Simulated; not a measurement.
The structure below was relaxed with PBE, PAW, 420 eV (without spin-orbit coupling).

```xyz
2
Lattice="0.0000 2.9957 2.9957 2.9957 0.0000 2.9957 2.9957 2.9957 0.0000" Properties=species:S:1:pos:R:3 pbc="T T T"
Rh     4.4935     4.4935     4.4935
In     0.0000     0.0000     0.0000
```

Task: Find the space group and the Wyckoff positions.

Result: Space group F-43m (No. 216); a = 5.9914 Å, b = 5.9914 Å, c = 5.9914 Å, α = 90.00°, β = 90.00°, γ = 90.00°

| atom | site | symmetry | x | y | z |
|---|---|---|---|---|---|
| Rh | 4c | -43m | 0.2500 | 0.2500 | 0.2500 |
| In | 4a | -43m | 0.0000 | 0.0000 | 0.0000 |

On the axes as given, Rh lies at (0.75, 0.75, 0.75), which is site 4d; turning the axes by 90° about a cube axis gives the equivalent description with 4c used in the table. This zinc-blende cell is hypothetical: it was made by putting Rh in place of Sb in InSb, and its stability was not tested. Run without spin polarisation: InRh.
